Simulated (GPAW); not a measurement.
# Quick settings and what they miss: CdTe (F-43m, 2 atoms in the cell)

Self-consistent single point.

```
CdTe
1.0
    0.00000     3.34119     3.34119
    3.34119     0.00000     3.34119
    3.34119     3.34119     0.00000
Cd Te
1 1
Direct
  0.00000   0.00000   0.00000
  0.25000   0.25000   0.25000
```

Computed with PBE, GPAW PAW datasets PBE (gpaw-data 1.0.1) (plane waves; GPAW).

Base settings: mode = pw; ecut = 600 eV; xc = PBE; kpts = 6 6 6; mesh shift (steps) = 0 0 0; occupations.name = fixed-uniform; nbands = -6; convergence.density = 1e-05 e/electron; convergence.bands = -4; symmetry.symmorphic = false; symmetry.tolerance = 0.0005; maxiter = 150.

Tight run (finer mesh or higher cutoff; not a proven limit): ecut: 600 eV → 840 eV; kpts: 6 6 6 → 9 9 9; convergence.density: 1e-05 e/electron → 4e-07 e/electron; convergence.energy: default → 6e-11 eV/electron; convergence.eigenstates: default → 6e-15. It gave top of the valence band (on the code's own zero) 2.82 eV; gap on the k-point mesh 0.50 eV; pressure -1.23 GPa.

Quick runs, as changes from the base:
- A: the base itself
- B: kpts: 6 6 6 → 4 4 4; kpts_shift: 0 0 0 → 0.5 0.5 0.5; occupations.name: fixed-uniform → fermi-dirac; occupations.width: default → 0.272 eV
- C: ecut: 600 eV → 480 eV; kpts: 6 6 6 → 2 2 2; occupations.name: fixed-uniform → methfessel-paxton; occupations.width: default → 0.136 eV; occupations.order: default → 1
- D: ecut: 600 eV → 420 eV; xc: PBE → LDA; kpts: 6 6 6 → 8 8 8; potentials: GPAW PAW datasets LDA (gpaw-data 1.0.1) [LDA (Perdew-Wang 92)]
- E: ecut: 600 eV → 300 eV; xc: PBE → LDA; kpts: 6 6 6 → 8 8 8; occupations.name: fixed-uniform → marzari-vanderbilt; convergence.density: 1e-05 e/electron → 0.0001 e/electron; occupations.width: default → 0.2 eV; convergence.energy: default → 6e-06 eV/electron; convergence.eigenstates: default → 6e-10; potentials: GPAW PAW datasets LDA (gpaw-data 1.0.1) [LDA (Perdew-Wang 92)]
- F: ecut: 600 eV → 300 eV; kpts: 6 6 6 → 4 4 4; occupations.name: fixed-uniform → methfessel-paxton; occupations.width: default → 0.5 eV; occupations.order: default → 0
- G: xc: PBE → HSE06; kpts: 6 6 6 → 2 2 2; occupations.name: fixed-uniform → fermi-dirac; symmetry.symmorphic: false → default; occupations.width: default → 0 eV; eigensolver: default → {name: davidson, niter: 1} [HSE06]

Energies are extrapolated to zero smearing width, which holds to low order in the width alone.

Dashes: energy of D, E, G, another energy zero; gap of E, F, no gap found; count of G, another kind of functional, whose work the count does not hold.

Gaps are read on each run's own mesh, which may miss the band edges.

† marks runs with another functional, U, potentials or spin treatment: their distance from the tight run is not a convergence error alone.

The count of work is k-points × plane waves × bands × iterations; it is no time. 

The starting cell comes from a database of computed structures (which also holds hypothetical and non-ambient phases and stackings), without a prior relaxation at this level. Its lattice was rescaled by a random factor within 2.5 % of one. Spin-orbit coupling is off.

| run | energy less tight (meV/atom) | gap on the mesh less tight (eV) | count of work / tight |
|---|---|---|---|
| A | 2.9 | -0.002 | 0.16 |
| B | 4.6 | 1.017 | 0.095 |
| C | 576.6 | -0.156 | 0.016 |
| D† | – | -0.255 | 0.15 |
| E† | – | – | 0.099 |
| F | 264.1 | – | 0.028 |
| G† | – | 0.876 | – |

Among the runs at the tight run's level, the energy misses run from 2.9 to 576.6 meV/atom.
